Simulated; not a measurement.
Surface energy of the (21-33) surface of hcp Y in its 1x1 cell, outermost plane spacing 0.17 Å in the ideal cut, worked from total energies, which count from the potentials' own zero.

The numbers are results of PBEsol, at the PBE geometry (plane waves to 420 eV, PAW), not measurements.

Model: 22-atom slab, 10.3 Å thick at the start (thin: gaps and levels are the slab's own), 6x4x1 mesh, Fermi-Dirac 0.1 eV, dipole correction, single point; on the structure that PBE left under its start's symmetry; no spin, no spin-orbit, no U.

```tsv
quantity	value
slab, Y22	-83481.9914 eV
bulk cell, Y2, on the slab's in-plane mesh	-7590.1271 eV
area of one face	65.001 Å²
```

**Question.** What surface energy follows, as the mean over the slab's two faces?

**Answer.** the slab holds N = 11 bulk cells, so E(slab) − N·E(bulk) = 9.406 eV. Divided by 2A = 130.00 Å² this is 72.4 meV/Å², and with 1 eV/Å² = 16.02 J/m², γ = 1.16 J/m².
